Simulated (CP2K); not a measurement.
## Short convergence ladders for InSe (R3m, 4 atoms in the cell)

```xyz
4
Lattice="8.8753 0.0000 0.0000 7.9620 3.9215 0.0000 7.9620 1.8544 3.4553" Properties=species:S:1:pos:R:3 pbc="T T T"
In     2.7849     0.6486     0.3880
In     0.0454     0.0106     0.0063
Se    15.3685     3.5794     2.1413
Se    20.4795     4.7698     2.8534
```

Base method: PBEsol, GPW, DZVP-MOLOPT-PBE-GTH basis, GTH-PBE potentials (POTENTIAL_UZH) in CP2K.

Base settings: CUTOFF = 500 Ry; REL_CUTOFF = 40 Ry; KPOINTS/SCHEME = MONKHORST-PACK 3 3 3; XC_FUNCTIONAL = PBE:PBESOL; In/BASIS_SET = DZVP-MOLOPT-PBE-GTH-q13; In/POTENTIAL = GTH-PBE-q13; Se/BASIS_SET = DZVP-MOLOPT-PBE-GTH-q6; Se/POTENTIAL = GTH-PBE-q6; METHOD = GPW; EPS_DEFAULT = 1e-11.

Core times come from one kind of shared machine, to one figure; runs under 30 s give none.

**The k-point mesh**

Moved along: GAMMA_CENTERED.

The second cell is the first with its lattice scaled by 0.98.

Only quantities that move along the ladder and can be compared are tabulated.

| KPOINTS/SCHEME | free energy less the last step's (meV/atom) | energy of the compressed cell less the first (meV/atom) | pressure (GPa) | largest difference of a force vector from the last step's (eV/Å) | gap on the mesh (eV) |
|---|---|---|---|---|---|
| MONKHORST-PACK 2 2 2 | 346.34 | 60.73 | 3.64 | 0.156 | 0.201 |
| MONKHORST-PACK 3 3 3 | 79.09 | 41.92 | 1.99 | 0.048 | 1.280 |
| MONKHORST-PACK 5 5 5 | 4.73 | 32.38 | 1.18 | 0.013 | 0.803 |
| MONKHORST-PACK 6 6 6 | 1.46 | 31.73 | 1.13 | 0.002 | 0.236 |
| MONKHORST-PACK 8 8 8 | 0.00 | 31.47 | 1.11 | 0.000 | 0.237 |

Coarsest KPOINTS/SCHEME that holds the forces within 0.02 eV/Å of the last step, with all finer ones: MONKHORST-PACK 5 5 5; the step before is off by 0.048 eV/Å.

Coarsest KPOINTS/SCHEME that holds the energy of the compressed cell less the first within 1 meV/atom of the last step, with all finer ones: MONKHORST-PACK 5 5 5; the step before is off by 10 meV/atom.

**Shifted k-point meshes**

None of these meshes holds Γ. The small gap comes from the zone-boundary point (½, ½, ½), which the last mesh holds, as do the even Γ-centred meshes above; meshes without that point give too large a gap.

Only quantities that move along the ladder and can be compared are tabulated.

```csv
KPOINTS/SCHEME,free energy less the last step's (meV/atom),pressure (GPa),largest difference of a force vector from the last step's (eV/Å),gap on the mesh (eV)
MONKHORST-PACK 2 2 2,312.95,3.61,0.179,1.845
MONKHORST-PACK 4 4 4,18.78,1.36,0.030,0.983
MONKHORST-PACK 6 6 6,0.94,1.13,0.005,0.683
MACDONALD 7 7 7 0.07142857143 0.07142857143 0.07142857143,0.00,1.11,0.000,0.237
```

Coarsest KPOINTS/SCHEME that holds the free energy within 5 meV/atom of the last step, with all finer ones: MONKHORST-PACK 6 6 6; the step before is off by 19 meV/atom.

Coarsest KPOINTS/SCHEME that holds the forces within 0.02 eV/Å of the last step, with all finer ones: MONKHORST-PACK 6 6 6; the step before is off by 0.030 eV/Å.

Coarsest KPOINTS/SCHEME that holds the pressure within 0.05 GPa of the last step, with all finer ones: MONKHORST-PACK 6 6 6; the step before is off by 0.25 GPa.

**The width of Fermi-Dirac smearing**

In this ladder: SMEAR/METHOD = FERMI_DIRAC.

The mesh stays at the base's, so the ladder's end is converged at best in this setting alone.

Only quantities that move along the ladder and can be compared are tabulated; the gap is left out on so coarse a mesh.

```csv
ELECTRONIC_TEMPERATURE,free energy less the last step's (meV/atom),pressure (GPa),largest difference of a force vector from the last step's (eV/Å),core time / last (rough)
11604.5 K,-488.70,5.43,0.537,0.9
5802.26 K,-55.10,2.64,0.091,0.5
2320.9 K,-0.93,2.02,0.010,0.5
232.09 K,0.00,1.99,0.000,1
```

Widest ELECTRONIC_TEMPERATURE that holds the pressure within 0.2 GPa of the last step, with all finer ones: 2320.9 K; the step before is off by 0.65 GPa.

Widest ELECTRONIC_TEMPERATURE that holds the free energy within 2 meV/atom of the last step, with all finer ones: 2320.9 K; the step before is off by 55 meV/atom.

Widest ELECTRONIC_TEMPERATURE that holds the forces within 0.02 eV/Å: not settled: the last two steps still differ by 0.010 eV/Å, over half the tolerance, so the ladder does not show it.

On the base run: the starting cell comes from a database of computed structures (which also holds hypothetical and non-ambient phases and stackings), without a prior relaxation at this level. Its lattice was rescaled by up to half a per cent. One atom was moved a little off its site on purpose. Values carry the incompleteness of an atom-centred basis. The potentials were made for another functional than the one used. Another mesh or the band path of this cell gives a smaller gap, so this value is not converged in the mesh.
